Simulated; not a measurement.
Start of a relaxation of TaS2 on MoSSe (MoSSe trigonal-prismatic (1H); TaS2 trigonal-prismatic (1H); facing atoms over hollows or bridges; layers strained to one cell):

```yaml
crystal:
  lattice:
    - [3.21714, 0.00000, 0.00000]
    - [-1.60857, 2.78612, 0.00000]
    - [0.00000, 0.00000, 27.49000]
  atoms:
    - { symbol: S, position: [0.66667, 0.33333, 0.32739] }
    - { symbol: Mo, position: [0.33333, 0.66667, 0.38305] }
    - { symbol: Se, position: [0.66667, 0.33333, 0.44562] }
    - { symbol: S, position: [0.33333, 0.66667, 0.55838] }
    - { symbol: Ta, position: [0.00000, 0.00000, 0.61550] }
    - { symbol: S, position: [0.33333, 0.66667, 0.67261] }
```

These are PBE+D3(BJ) (plane waves to 420 eV, PAW) values and carry that method's errors. No spin–orbit coupling; the runs are not spin-polarised. Its k-point mesh 15×15×1, Fermi–Dirac width 0.05 eV. A dipole correction is on.

Held fixed: the whole cell; free forces relaxed under 0.012 eV/Å.

Question: What does it relax into, and how much energy is released?

Answer: The energy falls by 0.030 eV, and the end has space group P3m1, which the start had and the run cannot lower; the largest move of an atom within the cell is 0.139 Å (S4).

```yaml
crystal:
  lattice:
    - [3.21714, 0.00000, 0.00000]
    - [-1.60857, 2.78612, 0.00000]
    - [0.00000, 0.00000, 27.49000]
  atoms:
    - { symbol: S, position: [0.66667, 0.33333, 0.33165] }
    - { symbol: Mo, position: [0.33333, 0.66667, 0.38737] }
    - { symbol: Se, position: [0.66667, 0.33333, 0.44943] }
    - { symbol: S, position: [0.33333, 0.66667, 0.55335] }
    - { symbol: Ta, position: [0.00000, 0.00000, 0.61122] }
    - { symbol: S, position: [0.33333, 0.66667, 0.66954] }
```
